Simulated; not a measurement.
Start of a relaxation of (Ti,Ge)O2 alloy cell Ti3GeO8 (anatase start), prepared with a machine-learned potential:

```xyz
24
Lattice="1.8987 -1.8958 -4.8049 -7.5887 -0.0001 0.0024 0.0001 7.5852 -0.0007" Properties=species:S:1:pos:R:3 pbc="T T T"
Ti    -3.8347    -0.0057     0.0519
Ge    -0.0047     0.0014    -0.0470
Ti    -3.8056     3.7978     0.0420
Ti     0.0133     3.8014    -0.0450
Ge    -1.8917    -0.0011    -2.3546
Ti    -5.6503     0.0058    -2.4511
Ti    -1.9096     3.7839    -2.3574
Ti    -5.6794     3.7875    -2.4419
O     -1.8943    -0.0002    -0.4483
O     -5.7007    -0.0023    -0.4089
O     -1.9111     3.7933    -0.3922
O     -5.6779     3.7986    -0.4244
O     -1.8960     5.7027    -2.7544
O     -5.6955     5.6902    -2.9396
O     -1.8975     1.8805    -2.7461
O     -5.6827     1.8954    -2.8547
O      0.0147     3.7921    -2.0102
O     -3.8071     3.7867    -1.9756
O     -0.0021     0.0004    -1.9533
O     -3.7843     0.0025    -1.9903
O     -1.8908    -0.0007    -4.2652
O     -5.6903    -0.0132    -4.4504
O     -1.9036     3.7941    -4.3501
O     -5.6888     3.8090    -4.4587
```

These are PBE (plane waves to 420 eV, PAW) values and carry that method's errors. Scalar-relativistic, without spin–orbit coupling; the runs are not spin-polarised. Its k-point mesh 5×3×3, Fermi–Dirac width 0.01 eV.

Held fixed: nothing of the cell; free forces relaxed under 0.03 eV/Å.

### Question
What does it relax into, and how much energy is released?

### Answer
The energy falls by 0.026 eV, and the end has space group P-1.

```xyz
24
Lattice="1.8948 -1.8867 -4.8293 -7.5825 0.0002 -0.0014 -0.0002 7.5424 0.0017" Properties=species:S:1:pos:R:3 pbc="T T T"
Ti    -3.8364    -0.0049     0.0440
Ge    -0.0122    -0.0011    -0.0522
Ti    -3.8034     3.7760     0.0292
Ti     0.0142     3.7851    -0.0515
Ge    -1.8839     0.0006    -2.3627
Ti    -5.6422     0.0046    -2.4604
Ti    -1.9105     3.7567    -2.3617
Ti    -5.6754     3.7661    -2.4439
O     -1.8992    -0.0016    -0.4534
O     -5.6933    -0.0159    -0.4432
O     -1.9091     3.7742    -0.4037
O     -5.6748     3.7905    -0.4374
O     -1.9038     5.6733    -2.7802
O     -5.6728     5.6513    -2.9563
O     -1.8984     1.8676    -2.7717
O     -5.6710     1.8895    -2.8927
O      0.0128     3.7676    -2.0095
O     -3.8040     3.7516    -1.9772
O      0.0032     0.0012    -1.9616
O     -3.7853     0.0156    -1.9732
O     -1.9112     0.0041    -4.2877
O     -5.6802    -0.0179    -4.4637
O     -1.9130     3.7659    -4.3513
O     -5.6856     3.7878    -4.4723
```
